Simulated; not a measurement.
TlBr: biaxial strain −2.08 %, plane normal [111], relaxed out of plane

Consider TlBr in the CsCl type structure (space group Pm-3m, No. 221; a = 3.840 Å). Axes: x, y, z lie along the cube axes.

Perturbation: biaxial strain −2.08 %, plane normal [111], relaxed out of plane (Cartesian); in-plane vectors clamped, the third vector and the atoms free.

Level of theory: LDA, PAW, 420 eV (scalar-relativistic without spin-orbit coupling). Settings: 9×9×9 k-points, 0.05 eV Fermi–Dirac smearing.

| quantity | base | changed | shift |
|---|---|---|---|
| volume per atom | 28.30 Å³ | 27.79 Å³ | -0.51 Å³ |
| space group | Pm-3m (No. 221) | R-3m (No. 166) | – |
| shortest interatomic distance | 3.325 Å | 3.273 Å | -0.052 Å |
| energy relative to the base (free energy F) | 0 meV/atom | +4.0 meV/atom | +4.0 meV/atom |
| band gap | 1.37 eV | 1.21 eV | -0.16 eV |
| gap character | – | indirect, L → T | – |
| electron mass | 0.12 mₑ along k, 0.19 mₑ across (at X) | 0.15 mₑ along k, 0.47 mₑ across (at T) | – |
| out-of-plane strain | – | +2.42 % | – |
| ratio −ε⊥/ε∥ | – | 1.17 | – |
| mean in-plane stress (compression positive) | – | +1.1 GPa | – |

With Tl present, leaving out spin-orbit coupling can change the band edges. Effective masses come from finite differences of ±0.01 Å⁻¹. Along k means along the line from Γ to the band edge. Whether these cells are dynamically stable was not tested. Labels are those of the standard path for the cell's own space group.
